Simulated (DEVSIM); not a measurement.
Structure: Cr/Ta2O5/n-GaAs capacitor, at 300 K.

| layer (left to right) | material | thickness (nm) | Nd (cm⁻³) |
|---|---|---|---|
| 1 | Ta2O5 | 2.70 | - |
| 2 | GaAs | 14000 | 2e15 |

Metal gate on the left, work function 4.5 eV. Fixed charge at the semiconductor interface 0 cm⁻² (in units of +e); no interface traps.

Constants are typed, rounded textbook-type inputs, not results; the design itself was drawn at random and stands for no fabricated device. Values at 300 K.

```tsv
parameter	Ta2O5	GaAs
gap (eV)	4.4	1.424
affinity (eV)	3.3	4.07
permittivity	24	12.9
Nc (cm⁻³)	-	4.7e17
Nv (cm⁻³)	-	9e18
```

Model (solved in DEVSIM): 1D Poisson equation in equilibrium, Boltzmann statistics, complete ionisation; no quantum confinement or tunnelling. Metal contacts follow the ideal Schottky-Mott rule: no Fermi-level pinning, no interface dipoles.

### Question
Tabulate band edges, carrier densities and field at -0.4 V on the gate.

### Answer
Energies count from the Fermi level of the right contact; mesh points crowd at the junctions.

```
x (μm)    Ec (eV)  Ev (eV)  n (cm⁻³)  p (cm⁻³)  field (V/cm)
--------  -------  -------  --------  --------  ------------
0.000       1.600   -2.800     < 1e2     < 1e2        -10000
0.001047    1.599   -2.801     < 1e2     < 1e2        -10000
0.002134    1.598   -2.802     < 1e2     < 1e2        -10000
0.003224    0.826   -0.598      6200     8.2e8        -19000
0.006873    0.819   -0.605      8100     6.2e8        -19000
0.01398     0.806   -0.618     14000     3.7e8        -19000
0.03058     0.775   -0.649     46000     1.1e8        -18000
0.09348     0.664   -0.760   3300000   1500000        -17000
0.2161      0.480   -0.944     4.0e9      1300        -13000
0.5022      0.216   -1.208    1.1e14     < 1e2         -5300
1.170       0.141   -1.283    2.0e15     < 1e2           -12
3.700       0.141   -1.283    2.0e15     < 1e2           ≈ 0
8.291       0.141   -1.283    2.0e15     < 1e2           ≈ 0
11.56       0.141   -1.283    2.0e15     < 1e2           ≈ 0
13.20       0.141   -1.283    2.0e15     < 1e2           ≈ 0
13.66       0.141   -1.283    2.0e15     < 1e2           ≈ 0
13.86       0.141   -1.283    2.0e15     < 1e2           ≈ 0
13.94       0.141   -1.283    2.0e15     < 1e2           ≈ 0
13.98       0.141   -1.283    2.0e15     < 1e2           ≈ 0
13.99       0.141   -1.283    2.0e15     < 1e2           ≈ 0
14.00       0.141   -1.283    2.0e15     < 1e2           ≈ 0
14.00       0.141   -1.283    2.0e15     < 1e2           ≈ 0
```
